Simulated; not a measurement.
We consider BeF2 (P3₁21, No. 152), described by PBE (PAW).

Run with plane-wave cutoff 520 eV, scalar-relativistic PAW data made under PBE.

Computed at the level's own relaxed cell.

Problem. What does this level give for the volume per atom, equilibrium lattice constant a and lattice parameter c?

Solution. 
- volume per atom: 11.98 Å³/atom
- equilibrium lattice constant a: 4.846 Å
- lattice parameter c: 5.300 Å

Note: the volume lies 7 % above that of the published cell; the bulk modulus comes from volumes at which shape and atoms were relaxed.

Computed values are for the static lattice.

It cost about 30 core-minutes (a rough figure) of CPU time.

The program is a quantum-chemistry and plane-wave code.
